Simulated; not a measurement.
For NiAs-type CoSb, PBEsol (plane waves, PAW) gives:

lattice constant a: 3.825 Å
c axis length: 5.119 Å
bulk modulus B0: 152 GPa
cohesive energy: 4.68 eV/atom
formation enthalpy: -0.206 eV/atom

Problem. What does r²SCAN (PAW) give for the same quantities?

Solution. 
- lattice constant a: 3.848 Å (increases by 0.6 %)
- lattice parameter c: 5.154 Å (rises by 0.7 %)
- bulk modulus: 145 GPa (falls by 4.6 %)
- cohesive energy: 3.66 eV/atom (decreases by 1.02 eV/atom)
- formation enthalpy: -0.034 eV/atom (moves by +0.172 eV/atom)

For comparison: formation enthalpy -0.217 ± 0.04 eV/atom (measured, 298 K, copied from a table, unchecked, not corrected to a static lattice; as tabulated in Wang et al. (2021), doi:10.1038/s41598-021-94550-5).

Changes are worked out from the printed values.

Unless a cell is named, each level is at its own relaxed cell (PBEsol 16.21, r²SCAN 16.53 Å³/atom).

Levels without +SOC leave out spin–orbit coupling, which shifts energies and cells of such heavy elements.

The crystal itself was run without spin with PBEsol, r²SCAN; a magnetic state was not tried in these runs.

The program's density-functional and Hartree–Fock values are scalar-relativistic unless marked +SOC, with PAW data made under PBE.
